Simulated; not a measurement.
Consider a periodic stack without vacuum, rock-salt YAs (0 0 1) on zinc-blende InAs (0 0 1) (film strained to the substrate, started from cuts of the bulks and a machine-learned relaxation; slabs As20In24 and As20Y20, which can lie off the formulas): substrate slab As20In24, film As20Y20, surface cells [[2, 0], [2, 2]] and [[-3, -1], [-1, -2]], film strained by -5.0 and -5.0 %, outermost planes In/In and AsY/AsY as cut, which need not be the usual terminations and can put a slab off its formula. Its start:

```
CELL_PARAMETERS angstrom
      8.74501     0.00036    -0.22386
      0.00044     8.74782     0.03126
     -4.40034     3.75017    29.63518
ATOMIC_POSITIONS crystal
  As 0.01710 0.23740 0.09600
  As 0.53189 0.24658 0.08805
  As 0.04588 0.74186 0.10122
  As 0.50461 0.74620 0.09045
  As 0.13672 0.14454 0.30344
  As 0.64103 0.14295 0.30520
  As 0.13977 0.64372 0.30482
  As 0.63871 0.64671 0.30607
  As 0.33372 0.94778 0.19999
  As 0.81929 0.93888 0.19910
  As 0.33905 0.44119 0.20060
  As 0.82787 0.44170 0.19986
  As 0.25933 0.08163 0.51973
  As 0.75988 0.03042 0.52090
  As 0.25744 0.54874 0.51037
  As 0.75123 0.55614 0.51276
  As 0.44243 0.85862 0.41041
  As 0.94639 0.85281 0.41035
  As 0.45097 0.34453 0.40958
  As 0.94670 0.34383 0.40917
  In 0.04907 0.96882 0.15147
  In 0.54118 0.97075 0.14344
  In 0.05597 0.46271 0.15066
  In 0.55005 0.47004 0.14467
  In 0.76199 0.38537 0.04500
  In 0.23973 0.31385 0.04802
  In 0.76418 0.71530 0.05640
  In 0.22678 0.65456 0.04322
  In 0.16244 0.87301 0.35678
  In 0.66548 0.87371 0.35873
  In 0.16774 0.36770 0.35723
  In 0.66735 0.37026 0.35646
  In 0.85484 0.16696 0.25136
  In 0.36236 0.16944 0.25341
  In 0.85636 0.66671 0.25303
  In 0.36061 0.67104 0.25194
  In 0.23273 0.79016 0.55368
  In 0.90434 0.75710 0.56480
  In 0.16176 0.31293 0.56611
  In 0.82145 0.28148 0.56141
  In 0.97754 0.07639 0.46515
  In 0.47630 0.07875 0.46618
  In 0.97218 0.57473 0.45931
  In 0.47443 0.57977 0.45804
  As 0.06959 0.29465 0.75671
  As 0.66754 0.49441 0.75321
  As 0.86770 0.89587 0.75401
  As 0.46975 0.09486 0.75483
  As 0.26939 0.69319 0.75584
  As 0.90350 0.63573 0.65322
  As 0.50239 0.83749 0.64760
  As 0.70407 0.24447 0.64429
  As 0.30436 0.43880 0.64604
  As 0.10937 0.03511 0.65241
  As 0.18837 0.19955 0.96378
  As 0.78828 0.39866 0.95501
  As 0.99247 0.79992 0.96341
  As 0.59019 0.99974 0.95989
  As 0.39124 0.60447 0.95679
  As 0.02490 0.55144 0.85347
  As 0.62629 0.75175 0.85242
  As 0.82719 0.15066 0.85454
  As 0.42618 0.35030 0.85482
  As 0.22634 0.95206 0.85439
  Y  0.96895 0.59590 0.75549
  Y  0.56747 0.79478 0.75356
  Y  0.77006 0.19452 0.75517
  Y  0.36892 0.39344 0.75552
  Y  0.16895 0.99485 0.75509
  Y  0.01712 0.33042 0.66147
  Y  0.60722 0.53671 0.65732
  Y  0.80918 0.93808 0.65761
  Y  0.41405 0.13038 0.65962
  Y  0.20858 0.73412 0.66033
  Y  0.08626 0.51000 0.94888
  Y  0.68332 0.70444 0.94835
  Y  0.88185 0.10145 0.95052
  Y  0.48199 0.30280 0.95110
  Y  0.28564 0.90796 0.94927
  Y  0.12653 0.25193 0.85480
  Y  0.72404 0.45128 0.85264
  Y  0.92673 0.85128 0.85375
  Y  0.52723 0.05052 0.85472
  Y  0.32597 0.65146 0.85429
```

The start was prepared with a machine-learned potential and eight earlier steps of this relaxation, and the result is one local minimum, with the in-plane cell held and forces under 0.04 eV/Å; the film can end far from its bulk form.

Computed with PBE (plane waves to 420 eV, PAW). Scalar-relativistic, without spin–orbit coupling; the runs are not spin-polarised; PBE gaps are too small against experiment. Its k-point mesh 3×3×1, Fermi–Dirac width 0.05 eV.

Problem. Predict the relaxed stack's period along the normal, the heights between the nearest atoms of the two slabs, and the In–Y and As–In contacts across the interfaces (within 1.22 times the sum of covalent radii).

Solution. The period is 29.40 Å and the heights between the nearest atoms of the two slabs at the two interfaces comes out as 2.23 and 2.24 Å. The In–Y contacts across the interfaces within 1.22 times the sum of covalent radii is 12, mean 3.39 Å and the As–In contacts across the interfaces within 1.22 times the sum of covalent radii is 8, mean 2.86 Å.
